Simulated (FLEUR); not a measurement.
**How far to go with the basis cutoff: MgO (I4mm, 2 atoms in the cell)**

```xyz
2
Lattice="0.0000 2.0987 2.0987 2.0987 0.0000 2.0987 2.0987 2.0987 0.0000" Properties=species:S:1:pos:R:3 pbc="T T T"
Mg     0.0000     0.0000     0.0500
O      2.0987     2.0987     2.0987
```

Method: PBE, all-electron FLAPW (FLEUR), scalar-relativistic valence.

Base settings: Kmax = 4.2 1/bohr; GmaxXC = 12.6 1/bohr; xcFunctional = pbe; jspins = 1; l_soc = F; mode = hist; fermiSmearingEnergy = 0.00073499 Htr; mesh (inpgen div1-3) = 4 4 4; inpgen gamma flag = true; Gmax = 12.6 1/bohr.

Moved along: Gmax, GmaxXC.

The second cell is the first with its lattice scaled by 0.98.

The mesh stays at the base's, so the ladder's end is converged at best in this setting alone.

Only quantities that move along the ladder and can be compared are tabulated; the gap is left out on so coarse a mesh.

The starting cell has typed, rounded lattice constants, without a prior relaxation at this level. Its lattice was rescaled by up to half a per cent. One atom was moved a little off its site on purpose. Values depend on the basis (sphere radii, cutoffs, local orbitals), which need not be converged.

```csv
Kmax,free energy less the last step's (meV/atom),energy of the compressed cell less the first (meV/atom)
2.48 1/bohr,4693.09,318.88
2.66 1/bohr,2760.72,188.02
2.82 1/bohr,2039.08,124.55
2.97 1/bohr,1325.63,-54.42
3.11 1/bohr,923.24,-18.54
3.25 1/bohr,586.98,70.30
3.51 1/bohr,268.76,28.91
3.76 1/bohr,114.03,51.40
3.98 1/bohr,60.94,43.72
4.2 1/bohr,33.07,39.97
4.4 1/bohr,15.87,43.53
4.6 1/bohr,8.24,44.24
4.88 1/bohr,3.71,43.50
5.14 1/bohr,1.54,43.46
5.56 1/bohr,0.00,43.53
```

Coarsest Kmax that holds the energy of the compressed cell less the first within 1 meV/atom of the last step, with all finer ones: 4.4 1/bohr; the step before is off by 3.6 meV/atom.

State of the free energy at the end of the ladder: still drifting one way, by 3.7 meV/atom over the last two steps, so the last step is no safe reference.
